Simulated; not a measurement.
Element substitutions in AlTlF4

Base system: AlTlF4 (space group P4/mmm, No. 123).

```yaml
crystal:
  lattice:
    - [3.64974, 0.00000, 0.00000]
    - [0.00000, 3.64974, 0.00000]
    - [0.00000, 0.00000, 6.32620]
  atoms:
    - { symbol: Al, position: [0.00000, 0.00000, 0.00000] }
    - { symbol: Tl, position: [0.50000, 0.50000, 0.50000] }
    - { symbol: F, position: [0.00000, 0.00000, 0.71838] }
    - { symbol: F, position: [0.00000, 0.00000, 0.28162] }
    - { symbol: F, position: [0.50000, 0.00000, 0.00000] }
    - { symbol: F, position: [0.00000, 0.50000, 0.00000] }
```

Each row replaces one element on all its sites; cell and atoms are relaxed.

The values are results of PBEsol (PAW; 420 eV plane waves; no spin-orbit coupling), earlier PAW set, not measurements.

```tsv
change	band gap	density	shortest interatomic distance
base	4.15 eV	6.06 g/cm³	1.782 Å
F → Cl	2.68 eV	3.79 g/cm³	2.262 Å
F → I	zero	4.66 g/cm³	2.708 Å
Al → Cr	0.25 eV	5.96 g/cm³	1.878 Å
```

With I and Tl present, leaving out spin-orbit coupling can change the band edges. Whether these cells are dynamically stable was not tested. As relaxed here, AlTlCl4, AlTlI4 and TlCrF4 are hypothetical phases, not in the database extracts checked. No Hubbard U is applied and the magnetic state is the run's own (TlCrF4 ferromagnetic); small cells can't hold the antiferromagnetic order that many such compounds have, so gaps and moments can be off. Spin-polarised in the final run: TlCrF4; the other runs are not. The zero or small gap of AlTlI4 and TlCrF4 can change with the level of theory.
